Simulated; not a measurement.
## Several settings converged on a (111) slab of ZrO2 (cut from a parent of space group no. 225; 9 atoms in the cell)

```yaml
crystal:
  lattice:
    - [3.61717, 0.00000, 0.00000]
    - [1.80859, 3.13256, 0.00000]
    - [0.00000, 0.00000, 21.38348]
  atoms:
    - { symbol: O, position: [0.33333, 0.33333, 0.32736] }
    - { symbol: O, position: [0.00000, 0.00000, 0.39641] }
    - { symbol: O, position: [0.66667, 0.66667, 0.46547] }
    - { symbol: O, position: [0.33333, 0.33333, 0.53453] }
    - { symbol: O, position: [0.00000, 0.00000, 0.60359] }
    - { symbol: O, position: [0.66667, 0.66667, 0.67264] }
    - { symbol: Zr, position: [0.66667, 0.66667, 0.36188] }
    - { symbol: Zr, position: [0.00000, 0.00000, 0.50000] }
    - { symbol: Zr, position: [0.33333, 0.33333, 0.63811] }
```

Base method: PBE (plane waves, PAW).

Base settings: basis.ecutwfc = 420 eV; kpoints.mp_grid.grid = 7 7 1; hamiltonian.xc = pbe; hamiltonian.pseudopotentials = {kind: paw} (the program's default PAW files); scf.occupations.method = fermi_dirac; scf.occupations.width = 0.01 eV.

The count of work is k-points × plane waves × bands × iterations; it is no time. 

**The vacuum**

The mesh stays at the base's, so the ladder's end is converged at best in this setting alone.

Only quantities that move along the ladder and can be compared are tabulated.

```tsv
vacuum between outermost atoms (Å)	free energy less the last step's (meV/atom)	largest difference of a force vector from the last step's (eV/Å)	gap on the mesh (eV)	count of work / last
3.0	-14.68	0.215	3.572	0.25
4.0	-2.60	0.033	3.620	0.30
5.0	-0.52	0.007	3.619	0.33
6.0	-0.08	0.002	3.619	0.36
7.0	-0.01	0.000	3.618	0.39
8.0	0.00	0.000	3.618	0.47
10.0	0.02	0.000	3.618	0.47
12.0	0.04	0.000	3.618	0.51
14.0	0.00	0.000	3.618	0.57
17.0	0.03	0.000	3.618	0.65
20.0	0.03	0.000	3.618	0.74
25.0	0.03	0.000	3.618	0.87
30.0	0.00	0.000	3.618	1.0
```

Smallest vacuum between outermost atoms (Å) that holds the free energy within 5 meV/atom of the last step, with all finer ones: 4.0, at 0.30 of the last step's count of work; the step before is off by 15 meV/atom.

Smallest vacuum between outermost atoms (Å) that holds the gap on the mesh within 0.02 eV of the last step, with all finer ones: 4.0, at 0.30 of the last step's count of work; the step before is off by 0.046 eV.

Smallest vacuum between outermost atoms (Å) that holds the forces within 0.01 eV/Å of the last step, with all finer ones: 5.0, at 0.33 of the last step's count of work; the step before is off by 0.033 eV/Å.

**The plane-wave cutoff**

The mesh stays at the base's, so the ladder's end is converged at best in this setting alone.

Only quantities that move along the ladder and can be compared are tabulated.

```csv
basis.ecutwfc,free energy less the last step's (meV/atom),largest difference of a force vector from the last step's (eV/Å),gap on the mesh (eV),count of work / last
210 eV,3615.21,0.540,3.413,0.17
250 eV,1326.46,0.068,3.503,0.20
295 eV,372.49,0.063,3.615,0.23
355 eV,53.83,0.014,3.613,0.31
420 eV,4.28,0.000,3.618,0.35
505 eV,0.77,0.001,3.618,0.47
630 eV,0.28,0.000,3.618,0.65
840 eV,0.00,0.000,3.618,1.0
```

Coarsest basis.ecutwfc that holds the forces within 0.01 eV/Å of the last step, with all finer ones: 420 eV, at 0.35 of the last step's count of work; the step before is off by 0.014 eV/Å.

Coarsest basis.ecutwfc that holds the gap on the mesh within 0.05 eV of the last step, with all finer ones: 295 eV, at 0.23 of the last step's count of work; the step before is off by 0.12 eV.

Coarsest basis.ecutwfc that holds the free energy within 5 meV/atom of the last step, with all finer ones: 420 eV, at 0.35 of the last step's count of work; the step before is off by 54 meV/atom.

**The depth of the relaxed slab**

On a (111) slab of ZrO2 (cut from a parent of space group no. 225; 3 atoms in the cell), and deeper slabs.

In this ladder: relax = atoms; relax.f_tol = 0.02 eV/Å.

Surface energy = (E_slab − N e_bulk)/2A, with e_bulk from the bulk crystal on its finest mesh (328 k-points); errors per atom of slab and bulk, whose meshes differ, grow with N.

The mesh stays at the base's, so the ladder's end is converged at best in this setting alone.

Only quantities that move along the ladder and can be compared are tabulated.

| atoms | surface energy (J/m²) | gap on the mesh (eV) | relaxation steps |
|---|---|---|---|
| 3 | 1.026 | 3.217 | 4 |
| 6 | 0.803 | 3.805 | 5 |
| 12 | 0.834 | 3.551 | 5 |
| 15 | 0.835 | 3.498 | 5 |

Smallest size that holds the surface energy within 0.1 J/m² of the last step, with all finer ones: 6; the step before is off by 0.19 J/m².

Smallest size that holds the gap on the mesh within 0.1 eV: not settled: the last two steps still differ by 0.054 eV, over half the tolerance, so the ladder does not show it.

On the base run: the starting cell has typed, rounded lattice constants, without a prior relaxation at this level. The slab is cut from that crystal, and its faces are unrelaxed. Its lattice was rescaled by up to half a per cent. Spin polarisation is off, though cut faces can carry moments; a gap of a slab can lie between surface states.

Left out of this page: 1 run of the series outside the window shown, repeating another row's setting, or not comparable.

Keys are those of the program.
